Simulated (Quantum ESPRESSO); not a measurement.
```
LaBPd3
1.0
    4.39533     0.00000     0.00000
    0.00000     4.39533     0.00000
    0.00000     0.00000     4.39533
La B Pd
1 1 3
Direct
  0.00000   0.00000   0.00000
  0.50000   0.50000   0.50000
  0.00000   0.50000   0.50000
  0.50000   0.00000   0.50000
  0.50000   0.50000   0.00000
```

Method: PBEsol, GBRV 1.5 ultrasoft (PBESOL) pseudopotentials (plane waves; Quantum ESPRESSO 7.5).

The set-up and first iterations of a Quantum ESPRESSO log for LaBPd₃ (Pm-3m, 5 atoms in the cell):

```
     G-vector sticks info
     --------------------
     sticks:   dense  smooth     PW     G-vecs:    dense   smooth      PW
     Sum         877     437    137                19549     6931    1189

     bravais-lattice index     =            1
     lattice parameter (alat)  =       8.3060  a.u.
     unit-cell volume          =     573.0229 (a.u.)^3
     number of atoms/cell      =            5
     number of atomic types    =            3
     number of electrons       =        62.00
     number of Kohn-Sham states=           37
     kinetic-energy cutoff     =      20.0000  Ry
     charge density cutoff     =     160.0000  Ry
     scf convergence threshold =      1.0E-10
     mixing beta               =       0.5000
     number of iterations used =            8  plain     mixing
     energy convergence thresh.=      1.0E-04
     force convergence thresh. =      1.0E-03
     press convergence thresh. =      5.0E-01
   [... lines left out ...]
         4        Pd     tau(   4) = (   0.5000000   0.0000000   0.5000000  )
         5        Pd     tau(   5) = (   0.5000000   0.5000000   0.0000000  )

   Crystallographic axes

     site n.     atom                  positions (cryst. coord.)
         1        La     tau(   1) = (  0.0000000  0.0000000  0.0000000  )
         2        B      tau(   2) = (  0.5000000  0.5000000  0.5000000  )
         3        Pd     tau(   3) = (  0.0000000  0.5000000  0.5000000  )
         4        Pd     tau(   4) = (  0.5000000  0.0000000  0.5000000  )
         5        Pd     tau(   5) = (  0.5000000  0.5000000  0.0000000  )

     number of k points=     4  Fermi-Dirac smearing, width (Ry)=  0.0073
                       cart. coord. in units 2pi/alat
        k(    1) = (   0.0000000   0.0000000   0.0000000), wk =   0.0740741
        k(    2) = (   0.0000000   0.0000000   0.3333333), wk =   0.4444444
        k(    3) = (   0.0000000   0.3333333   0.3333333), wk =   0.8888889
        k(    4) = (   0.3333333   0.3333333   0.3333333), wk =   0.5925926

     Dense  grid:    19549 G-vectors     FFT dimensions: (  36,  36,  36)

     Smooth grid:     6931 G-vectors     FFT dimensions: (  24,  24,  24)

     Initial potential from superposition of free atoms

     starting charge      60.4703, renormalised to      62.0000

     negative rho (up, down):  2.740E-01 0.000E+00
     Self-consistent Calculation

     iteration #  1     ecut=    20.00 Ry     beta= 0.50

---- Real-time Memory Report at c_bands before calling an iterative solver
           231 MiB given to the printing process from OS
            36 MiB allocation reported by mallinfo(arena+hblkhd)
------------------

     negative rho (up, down):  2.352E-01 0.000E+00

     total energy              =    -654.80842733 Ry
     estimated scf accuracy    <      70.09381771 Ry

     iteration #  2     ecut=    20.00 Ry     beta= 0.50

---- Real-time Memory Report at c_bands before calling an iterative solver
           247 MiB given to the printing process from OS
            56 MiB allocation reported by mallinfo(arena+hblkhd)
------------------

     negative rho (up, down):  2.517E-01 0.000E+00

     total energy              =    -699.89190056 Ry
     estimated scf accuracy    <      87.18141279 Ry

     iteration #  3     ecut=    20.00 Ry     beta= 0.50

---- Real-time Memory Report at c_bands before calling an iterative solver
           248 MiB given to the printing process from OS
            56 MiB allocation reported by mallinfo(arena+hblkhd)
------------------

     negative rho (up, down):  2.598E-01 0.000E+00

     total energy              =    -703.25346827 Ry
     estimated scf accuracy    <      13.07683704 Ry
```

**Question.** How does the run end?

**Answer.** The relaxation ended unconverged. It gives no final result for the task that was set. The BFGS optimiser gave up after its history had already been reset, with the pressure at 0.60 kbar, still above the threshold of 0.5 kbar. The cutoff of 20 Ry is far too low for these potentials, so the huge negative pressure at the start and the collapse of the cell are artefacts of the basis, not properties of LaBPd₃. The log goes on:

```
   [... 15 blocks of this kind left out ...]

     iteration # 19     ecut=    20.00 Ry     beta= 0.50

---- Real-time Memory Report at c_bands before calling an iterative solver
           250 MiB given to the printing process from OS
            58 MiB allocation reported by mallinfo(arena+hblkhd)
------------------

     negative rho (up, down):  3.466E-01 0.000E+00

     total energy              =    -701.30718098 Ry
     estimated scf accuracy    <          4.8E-09 Ry

     iteration # 20     ecut=    20.00 Ry     beta= 0.50

---- Real-time Memory Report at c_bands before calling an iterative solver
           250 MiB given to the printing process from OS
            58 MiB allocation reported by mallinfo(arena+hblkhd)
------------------

     negative rho (up, down):  3.466E-01 0.000E+00
     End of self-consistent calculation

     the Fermi energy is    15.9392 ev

!    total energy              =    -701.30718098 Ry
     estimated scf accuracy    <          7.0E-11 Ry
     smearing contrib. (-TS)   =      -0.00985345 Ry
     internal energy E=F+TS    =    -701.29732753 Ry

     convergence has been achieved in  20 iterations

     negative rho (up, down):  3.466E-01 0.000E+00

     Forces acting on atoms (cartesian axes, Ry/au):

     atom    1 type  1   force =     0.00000000    0.00000000    0.00000000
   [... zero for the other atoms too ...]

     Total force =     0.000000     Total SCF correction =     0.000000

     negative rho (up, down):  3.466E-01 0.000E+00
          total   stress  (Ry/bohr**3)                   (kbar)     P=    -3646.23
  -0.02478654   0.00000000   0.00000000        -3646.23        0.00        0.00
   0.00000000  -0.02478654   0.00000000            0.00    -3646.23        0.00
   [... lines left out ...]
     new unit-cell volume =    411.58592 a.u.^3 (    60.99074 Ang^3 )
     the Fermi energy is    25.4667 ev
!    total energy              =    -703.75132634 Ry
   [... lines left out ...]
   [... zero for the other atoms too ...]

     Total force =     0.000000     Total SCF correction =     0.000000

     negative rho (up, down):  3.098E-01 0.000E+00
          total   stress  (Ry/bohr**3)                   (kbar)     P=        0.60
   0.00000409   0.00000000   0.00000000            0.60        0.00        0.00
   0.00000000   0.00000409   0.00000000            0.00        0.60        0.00
   0.00000000   0.00000000   0.00000409            0.00        0.00        0.60

   JOB DONE.
```

The starting cell comes from a database of computed structures (which also holds hypothetical and non-ambient phases and stackings), without a prior relaxation at this level. Its lattice was rescaled by up to half a per cent.

The run was DFT, PBEsol, plane waves, GBRV 1.5 ultrasoft (PBESOL) pseudopotentials. Main settings of its input:

| key | value |
|---|---|
| ecutwfc | 20 Ry |
| ecutrho | 160 Ry |
| occupations | smearing |
| smearing | fd |
| degauss | 0.0073499 Ry |
| potentials | {La: la_pbesol_v1.uspp.F.UPF, B: b_pbesol_v1.4.uspp.F.UPF, Pd: pd_pbesol_v1.4.uspp.F.UPF} |
| K_POINTS | automatic 3 3 3 0 0 0 |
| conv_thr | 1e-10 Ry |
| mixing_beta | 0.5 |
